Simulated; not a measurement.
A self-consistent single point of a (001) slab of NaF (cut from a parent of space group no. 225; 8 atoms in the cell) with the unnamed code.

Level of theory: PBE (plane waves, PAW; the unnamed code).

```xyz
8
Lattice="3.2837 0.0000 0.0000 -3.2837 3.2837 0.0000 0.0000 0.0000 20.9658" Properties=species:S:1:pos:R:3 pbc="T T T"
F     -1.6419     1.6419     9.3219
F      0.0000     0.0000     7.0000
F     -1.6419     1.6419    13.9658
F      0.0000     0.0000    11.6438
Na     0.0000     0.0000     9.3219
Na    -1.6419     1.6419     7.0000
Na     0.0000     0.0000    13.9658
Na    -1.6419     1.6419    11.6438
```

Reference input (self-consistent single point, DFT, PBE, plane waves, default PAW files): basis.ecutwfc = 420 eV; kpoints.mp_grid.grid = 10 10 1; hamiltonian.xc = pbe; hamiltonian.pseudopotentials = {kind: paw} (the program's default PAW files); scf.occupations.method = fermi_dirac; scf.occupations.width = 0.01 eV. This run's input differs from it in these lines:

Unnamed-code input:
```diff
@@ -15,3 +15,3 @@
 basis:
-  ecutwfc: 420.0
+  ecutwfc: 630.0
 kpoints:
```

Output, abridged:

```
SCF iter   1: F=—  HF=-9189.385529 eV  |F-HF|=—  |Δ(HF+E_count)|=         —  Δρ=5.12e-4  dr2=2.11e-3  ethr=1.77e-3  ⟨swp⟩=7.3  Hψ=3605  notcnv=0
all-band conjugate gradients solve this SCF's bands
preconditioner: auto → Resta (q_TF=auto, 2.211 Å⁻¹)
SCF iter   2: F=—  HF=-9189.383834 eV  |F-HF|=—  |Δ(HF+E_count)|=   1.69e-3  Δρ=2.71e-4  dr2=3.35e-4  ethr=3.29e-6  ⟨swp⟩=3.5  Hψ=1949  notcnv=0  defer=47
   [... lines left out ...]
iter 7 met the thresholds in force, and the SCF goes on: an eigenvalue changes by 20.11 meV, over its tolerance of 10.00 meV (output.eigenvalues, Limitations)
SCF iter   7: F=-9189.383808 eV  HF=-9189.383808 eV  |F-HF|=1.74e-8  |Δ(HF+E_count)|=   3.18e-8  Δρ=1.50e-6  dr2=2.73e-9  ethr=3.92e-11  ⟨swp⟩=4.8  Hψ=3081  notcnv=0
Mixer restart at iter 7: flushing history
SCF iter   8: F=-9189.383808 eV  HF=-9189.383808 eV  |F-HF|=8.63e-9  |Δ(HF+E_count)|=   2.17e-8  Δρ=2.62e-6  dr2=9.59e-9  ethr=4.27e-12  ⟨swp⟩=6.1  Hψ=3169  notcnv=0
SCF 1 converged in 8 iterations: F = -9189.383808 eV  dr2 = 9.59e-9
an eigenvalue changed by more than its tolerance at an iteration that met the thresholds in force, so the SCF went on 2 times, its first undamped step at …
Free energy (F): -9189.383808 eV
Internal energy: -9189.383808 eV  (E = F + TS)
E sigma→0 (E₀):  -9189.383808 eV
Fermi energy:    -0.453654 eV
--- Forces (eV/Å), atoms counted from 1 ---
  atom   1  F      0.00000000     0.00000000    -0.01399325
  atom   2  F     -0.00000000     0.00000000    -0.13461214
  atom   3  F     -0.00000000     0.00000000     0.13461214
  atom   4  F      0.00000000     0.00000000     0.01399325
  atom   5  Na    -0.00000000     0.00000000    -0.00554674
  atom   6  Na    -0.00000000     0.00000000     0.03195516
  atom   7  Na    -0.00000000     0.00000000    -0.03195516
  atom   8  Na    -0.00000000     0.00000000     0.00554674
--- Stress (GPa, compression-positive) ---
       -0.038989       0.000000       0.000000
        0.000000      -0.038989       0.000000
        0.000000       0.000000       0.538929
  P = ⅓ Tr σ = 0.1537 GPa (1.537 kbar)
  The stress holds the Pulay correction. Without it, at fixed plane waves, as pw.x and ABINIT print it: P = 0.1509 GPa
```

The run converged in 8 iterations. Against the reference run the free energy goes down by 2.9 meV/atom, the largest force stays at 0.135 eV/Å and the gap on the mesh stays at 5.602 eV.

The starting cell has typed, rounded lattice constants, without a prior relaxation at this level. The slab is cut from that crystal, and its faces are unrelaxed. Its lattice was rescaled by up to half a per cent. Spin polarisation is off, as suits the closed-shell ions of this non-polar face; a gap of a slab can lie between surface states.
